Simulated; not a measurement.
## Amorphous IGZO (In12Ga6Zn6O33)

Preparation: random packing, a CHGNet melt and quench, and a DFT relaxation. O atoms were pushed apart under 1.9 Å during the dynamics, to hinder bonds among them. The hot cell started wider than the set density and was brought back towards it in steps. It is the lowest in DFT energy of 2 quenches. It is a model cell: composition and starting density were chosen by hand, and all elements were melted together. No dispersion term was used.

Methods: PBE, scalar-relativistic without spin-orbit coupling; r2SCAN, scalar-relativistic without spin-orbit coupling; HSE06, scalar-relativistic without spin-orbit coupling. Geometry, pressure, stress and energy are those of the PBE run. Its sampling: a 2×2×2 Γ-centred mesh; Fermi-Dirac width 0.02 eV; no spin polarisation. Other functionals are single points at the zone centre (r2SCAN at 500 eV; exact exchange cut at the cell's faces), free to take moments where seeds were set. At PBE the levels at the filled edge of the gap are localised (band-tail or defect states), and the nearest spread-out levels lie 0.9 eV apart at the zone centre.

The number of atoms in the cell comes out as 57 and the density (held, not predicted) is 5.63 g/cm³. The volume per atom is 14.06 Å³. The pressure on a 2×2×2 Γ-centred mesh comes out as 0.93 GPa and the largest force and stress component on that mesh (the relaxation ran on the zone centre alone) comes out as 0.07 eV/Å and 2.3 GPa. The energy relative to bixbyite In2O3 + spinel ZnGa2O4 + wurtzite ZnO (lowest mix at this level among the phases computed, not always the ambient ones) comes out as 0.197 eV/atom, the level gap on a 2×2×2 Γ-centred mesh (PBE) is 0.51 eV and the level gap at the zone centre (PBE) is 0.52 eV. The level gap at the zone centre (r2SCAN) is 0.90 eV. The level gap at the zone centre (HSE06) comes out as 1.98 eV.

Neighbours within In-In 3.12 Å, In-Ga 2.90 Å, In-Zn 2.90 Å, In-O 2.74 Å, Ga-Ga 2.68 Å, Ga-Zn 2.68 Å, Ga-O 2.16 Å, Zn-Zn 2.68 Å, Zn-O 2.54 Å, O-O 1.58 Å count as bonded. Two cations that share two anions don't count as bonded, nor two that share one unless they lie closer than In-In 3.04 Å, In-Ga 2.82 Å, In-Zn 2.82 Å, Ga-Ga 2.61 Å, Ga-Zn 2.61 Å, Zn-Zn 2.61 Å.

```json
{
  "Mean coordination of In by anions": "5.33 (8 with 5, 4 with 6)",
  "Mean coordination of Ga by anions": "4.00 (6 with 4)",
  "Mean coordination of Zn by anions": "4.50 (3 with 4, 3 with 5)",
  "Mean coordination of O": "3.48 (17 with 3, 16 with 4)",
  "Mean In-O bond": "2.199 Å (spread 0.140 Å, 64 counted)",
  "Mean Zn-O bond": "2.082 Å (spread 0.136 Å, 27 counted)"
}
```

Its density started from a set value of 5.63 g/cm³. The quench (nominally 84 K/ps over its main leg) was far faster than any real one, so the model tends to hold more defects than a real film. Values belong to this one cell and scatter from quench to quench. The volume was held where the preparation left it, at a PBE pressure of 0.9 GPa. Stress components on the final sampling reach 2.3 GPa.
